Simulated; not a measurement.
Worked calculations on one periodic cell of amorphous Hf$_{18}$O$_{33}$N$_{2}$: Hf18O33N2, 53 atoms, volume 682.5 Å³, made by a melt-quench on the CHGNet potential and relaxed with DFT. O and N atoms were pushed apart under 1.9 Å during the dynamics, to hinder bonds among them. It is a model cell: composition and starting density were chosen by hand, and all elements were melted together. Cycles of charging were run to anneal it. Level of theory: PBE, scalar-relativistic without spin-orbit coupling (plane waves to 420 eV, PAW). Sampling: a 2×2×2 Γ-centred mesh; Fermi-Dirac width 0.02 eV; no spin polarisation. Its volume was held where the quench left it, its shape was free, and it stands at a mean pressure of -1.1 GPa with stress components up to 1.1 GPa; the relaxation ran on the zone centre alone. Its density went from a set 9.17 to 9.17 g/cm³. The cell is small and was quenched far faster than a real film, so it is one sample of the glass.

Task: Count formal charges (Hf +4, O -2, N -3). What does the count lead one to expect at the Fermi level, and what does the calculation give?

Result: 18 × (+4) + 33 × (-2) + 2 × (-3) = 0. The charges balance, so the anion-derived valence states can be full and a gap can open. On this mesh the highest filled and lowest empty level lie 3.34 eV apart, the PBE gap of this cell, with a localised state at one edge or both.

Four energies for an added electron at PBE on the zone centre alone (charged cells in a uniform background, spin-polarised): neutral at the neutral geometry -302564.192 eV; charged at the neutral geometry -302547.927 eV; charged and relaxed -302548.090 eV; neutral at the charged geometry -302563.630 eV.

Task: Find the two relaxation energies and their sum, the reorganisation energy.

Result: On charging: -302547.927 − (-302548.090) = 0.163 eV. On discharging: -302563.630 − (-302564.192) = 0.562 eV. The sum is 0.725 eV. The carrier's level spreads over 10 of the 53 atoms' worth, so it counts as partly localised, most on one Hf atom with neighbours O 2.01 Å, O 2.07 Å, O 2.08 Å, O 2.12 Å, O 2.17 Å, O 2.25 Å (neutral geometry). The values are uncorrected: the image energy of a point charge in this cell, 2.84 × 14.40 / (2 × 8.8) = 2.3 eV before screening, is screened by electrons alone at the fixed geometry and by ions too after relaxing, and the carrier can be spread before it relaxes, so each term can be off by up to that value times 1/ε∞, some tenths of an eV. PBE's self-interaction favours spread-out carriers, so a hybrid can localise more.

Four energies for a hole at PBE on the zone centre alone (charged cells in a uniform background, spin-polarised): neutral at the neutral geometry -302564.192 eV; charged at the neutral geometry -302576.929 eV; charged and relaxed -302577.502 eV; neutral at the charged geometry -302563.132 eV.

Task: Find the two relaxation energies and their sum, the reorganisation energy.

Result: On charging: -302576.929 − (-302577.502) = 0.573 eV. On discharging: -302563.132 − (-302564.192) = 1.060 eV. The sum is 1.633 eV. The carrier's level spreads over 4 of the 53 atoms' worth, so it counts as localised, most on one N atom with neighbours Hf 2.04 Å, Hf 2.14 Å, Hf 2.23 Å, Hf 2.42 Å (neutral geometry). The values are uncorrected: the image energy of a point charge in this cell, 2.84 × 14.40 / (2 × 8.8) = 2.3 eV before screening, is screened by electrons alone at the fixed geometry and by ions too after relaxing, and the carrier can be spread before it relaxes, so each term can be off by up to that value times 1/ε∞, some tenths of an eV. PBE's self-interaction favours spread-out carriers, so a hybrid can localise more.
